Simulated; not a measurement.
The reference is SnO (space group P4/nmm, No. 129; a = 3.769 Å, c = 4.557 Å; layered, stacked along the Cartesian z axis; relaxed with 0.1 eV smearing). Axes: x, y, z lie along a, b, c of the conventional cell.

Method: DFT with PBEsol-D3(BJ), PAW potentials and a 420 eV plane-wave cutoff, no SOC.

Strains are applied to the cell and any free atomic positions relax; under biaxial strain the out-of-plane vector relaxes too.

One change was made to it. Results:

```json
[
 {"quantity": "shortest interatomic distance", "base": "221.1 pm", "after": "222.7 pm"},
 {"quantity": "pressure (mean of the normal stresses, compression positive)", "base": "0.0 GPa", "after": "-2.0 GPa"}
]
```

Q: Which of these changes matches the shifts?
(A) biaxial strain +1.80 %, plane normal [001], relaxed out of plane
(B) biaxial strain +1.20 %, plane normal [001], relaxed out of plane
(C) biaxial strain +2.40 %, plane normal [001], relaxed out of plane

A: A, biaxial strain +1.80 %, plane normal [001], relaxed out of plane. For comparison, the pressure in the other runs: biaxial strain +1.20 %, plane normal [001], relaxed out of plane gives -1.4 GPa; biaxial strain +2.40 %, plane normal [001], relaxed out of plane gives -2.6 GPa.

Stability against distortions was not tested. All final runs are without spin polarisation.
